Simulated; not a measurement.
Consider ZrN in the rock salt structure (space group Fm-3m, No. 225; a = 4.586 Å).

The other end (x = 1) is YN in the rock salt structure (space group Fm-3m, No. 225): 14.67 Å³/atom, gap 0.58 eV.

The values are results of r2SCAN, PAW, 500 eV (no SOC), not measurements.

Y replaces a fraction x of Zr; each row is one arrangement (x, atoms in the cell, starting space group or random), fully relaxed.

One change was made to it. Results:

```json
[
 {"quantity": "deviation of the volume from the linear (Vegard-type) interpolation", "base": "–", "after": "-1.4 %"},
 {"quantity": "shortest interatomic distance", "base": "4.333 bohr", "after": "4.328 bohr"}
]
```

**Question.** Which of these changes matches the shifts?
A) x(Y) = 0.5, 8 atoms, Pmmn
B) x(Y) = 0.25, 8 atoms, Pm-3m
C) x(Y) = 0.25, 8 atoms, Pmmm
D) x(Y) = 0.667, 6 atoms, I4/mmm

**Answer.** A, x(Y) = 0.5, 8 atoms, Pmmn. For comparison, the shortest interatomic distance in the other runs: x(Y) = 0.25, 8 atoms, Pm-3m gives 4.396 bohr; x(Y) = 0.667, 6 atoms, I4/mmm gives 4.304 bohr; x(Y) = 0.25, 8 atoms, Pmmm gives 4.298 bohr.

Each cell is one ordered arrangement of few atoms, which overstates ordering effects compared with a random alloy. Whether these cells are dynamically stable was not tested. The final runs are not spin-polarised. An odd electron count without spin: ZrN, YZr3N4 and Y2ZrN3.
